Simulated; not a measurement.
Step 2 of the relaxation of Be on the Al site in zinc-blende AlN, charge −1: positions (Å) and forces (eV/Å). Level of theory: PBE, PAW (plane waves to 420 eV). 2×2×2 shifted k-points, no spin polarisation. The relaxation began from host sites, with small random moves. Other starts of this defect can end lower.

```
64
Lattice="8.8062 0.0000 0.0000 0.0000 0.0000 -8.8062 0.0000 8.8062 0.0000" Properties=species:S:1:pos:R:3:forces:R:3 pbc="T T T"
Be    -0.0458    -0.0088    -0.0136    0.3185    0.0160    0.0189
Al    -0.0105     2.2035    -2.1915   -0.0075   -0.8320    0.4730
Al     2.1497     2.1721     0.0029    0.1425   -0.2434    0.0550
Al     2.2162    -0.0141    -2.1818   -1.1110    0.1710    0.1137
N      1.0876     3.2872    -1.1031    0.1739    0.4628    0.0358
N      1.0940     1.1286    -3.3304    0.0440   -0.5323    0.4159
N      3.2994     1.0889    -1.1143    0.2598    0.2243    0.4384
N      3.3019     3.3041    -3.3039    0.0482   -0.0502    0.0268
Al    -0.0036     4.4227     0.0065   -0.0646   -0.4115   -0.0572
Al    -0.0019     6.6538    -2.1905    0.2693   -0.5114    0.5852
Al     2.1812     6.6287     0.0097   -0.2389    0.1059   -0.4619
Al     2.2015     4.4063    -2.1957   -0.2025   -0.0590    0.1027
N      1.0758     7.7284    -1.0832    0.0954    0.1278    0.1328
N      1.0912     5.5061    -3.3000    0.0286   -0.0422    0.0886
N      3.3077     5.4992    -1.0937   -0.0782    0.1135   -0.0559
N      3.2890     7.7147    -3.2896    0.2918   -0.3591   -0.3046
Al    -0.0087    -0.0013    -4.4118    0.2112    0.0175    0.3146
Al     0.0019     2.1510    -6.6171   -0.0066    0.4546   -0.3086
Al     2.1936     2.1950    -4.4011    0.0445    0.1759   -0.1166
Al     2.1871     0.0012    -6.6270   -0.4656    0.0762   -0.0614
N      1.1001     3.3006    -5.5049   -0.1164   -0.1194   -0.0134
N      1.0554     1.0669    -7.7259    0.1806   -0.1884   -0.0262
N      3.2961     1.0936    -5.5007    0.0794    0.0617   -0.0808
N      3.3037     3.2944    -7.7107   -0.1468   -0.0967    0.0146
Al    -0.0035     4.4004    -4.4002    0.0905    0.0104   -0.0320
Al    -0.0347     6.6499    -6.6186    0.4331   -0.4469   -0.3106
Al     2.1857     6.6011    -4.3973    0.0727    0.0541    0.0336
Al     2.1998     4.3926    -6.6023   -0.1360    0.0911   -0.1964
N      1.0898     7.6894    -5.4890    0.1475    0.2406   -0.2355
N      1.1171     5.4905    -7.7201   -0.2440    0.3124    0.5285
N      3.2935     5.5101    -5.5084    0.0952   -0.1431    0.1782
N      3.3098     7.7096    -7.7057   -0.0422   -0.1399    0.2181
Al     4.4028    -0.0159     0.0160    0.2923    0.2217   -0.4578
Al     4.4082     2.1953    -2.1964   -0.0732   -0.0837    0.0093
Al     6.6052     2.1562     0.0041    0.6896    0.4363   -0.2601
Al     6.6645    -0.0163    -2.1619   -0.5767    0.4314    0.0792
N      5.4995     3.2878    -1.0934    0.0762    0.0239   -0.0412
N      5.5135     1.0944    -3.2922   -0.0087   -0.1150    0.0270
N      7.7176     1.0635    -1.0667    0.3872    0.3001    0.0189
N      7.7172     3.2915    -3.2850   -0.3666    0.1889   -0.4086
Al     4.4071     4.3967    -0.0010    0.0479    0.1081    0.0848
Al     4.4031     6.5978    -2.2052    0.1114    0.1586    0.2796
Al     6.6376     6.6413     0.0270   -0.2921   -0.5669   -0.4987
Al     6.6103     4.3903    -2.1900   -0.0573    0.1060    0.1041
N      5.5285     7.6923    -1.1023   -0.5263    0.0710    0.0370
N      5.5038     5.4961    -3.3019    0.0110   -0.0356   -0.0506
N      7.6941     5.4887    -1.0950    0.1216    0.3352   -0.1892
N      7.7122     7.7169    -3.2735   -0.1882   -0.2725   -0.9130
Al     4.3982     0.0009    -4.3936    0.0836    0.0023    0.0349
Al     4.3896     2.2095    -6.5968    0.2397   -0.2375   -0.1817
Al     6.5988     2.1937    -4.3860    0.2127   -0.0616   -0.2058
Al     6.6140     0.0341    -6.6236    0.2531   -1.1663   -0.1965
N      5.5075     3.3068    -5.5037   -0.0741   -0.1213    0.1358
N      5.5347     1.0987    -7.7010   -1.0834    0.1167    0.1383
N      7.7011     1.0697    -5.5169   -0.1151    0.5930    0.5051
N      7.6875     3.3218    -7.6858    0.3136   -0.5270   -0.2794
Al     4.4000     4.4001    -4.4027   -0.0138    0.0765   -0.0424
Al     4.4012     6.6012    -6.6028    0.1121    0.0841   -0.0810
Al     6.5986     6.6013    -4.4067    0.1383    0.2411    0.1586
Al     6.6111     4.4017    -6.6121   -0.1208    0.2178    0.1229
N      5.4899     7.7122    -5.4996    0.2105    0.0103   -0.0388
N      5.5091     5.5119    -7.7052   -0.1535   -0.1101    0.0720
N      7.7077     5.5054    -5.4986   -0.1082    0.0535    0.0085
N      7.7073     7.6984    -7.7397    0.2906    0.9800    0.5150
```

The cell's energy here lies 0.33 eV above the relaxed end, reached after 5 steps.
